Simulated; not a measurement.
## By hand: formation energy of Pt3Au (P1) from the elements

This concerns the formation energy of Pt3Au (P1) from the elements. Reaction: Au (fcc) + 3 Pt (fcc) → Pt3Au (P1). The sign is products less reactants. The value is per atom of the solid.

Pt3Au (P1), 32 atoms in the cell; this is a structure built by hand that this text hasn't matched to a measured one. Conventional cell: a = 8.008 Å, b = 8.037 Å, c = 8.052 Å, α = 89.98°, β = 89.97°, γ = 89.99°.

The program with PAW potentials; structures come from PBE relaxations, nuclei static, no net charge. The program runs with its default PAW set. Other levels take these structures. The lattices are those relaxed with PBE, so at other levels the solids can be strained, which adds to the spread. Larger cells are relaxed from a start prepared with the learned potential CHGNet, on a coarser mesh till forces fall under 0.03 eV/Å, which some starts already meet. A dispersion term (D3(BJ), or D4 for r2SCAN) was computed beside these levels and is taken off wherever the name lacks it. The PAW files were made for PBE and serve at the other functionals too. Space groups of crystals are read within 0.01 Å. Spin-orbit coupling is left out.

Total energies of the cells in eV, at zero smearing width. They compare only within one column; the weights balance every element.

```csv
cell,atoms,weight,r2SCAN,PBE+D3(BJ)
Pt3Au (P1),32,+1,-406189.11547,-405768.31906
Au (fcc),1,−8,-13163.50405,-13149.95850
Pt (fcc),1,−24,-12536.78110,-12523.76548
```

r2SCAN: (-406189.11547) − 8 × (-13163.50405) − 24 × (-12536.78110) = 1.663 eV; dividing by 32 atoms gives 0.05 eV/atom.

PBE+D3(BJ): (-405768.31906) − 8 × (-13149.95850) − 24 × (-12523.76548) = 1.720 eV; dividing by 32 atoms gives 0.05 eV/atom.

What follows from the r2SCAN value: A formula unit of Pt3Au has 4 atoms, so it forms with 0.0520 × 4 = 0.208 eV, or 20.1 kJ/mol at 96.485 kJ/mol per eV.
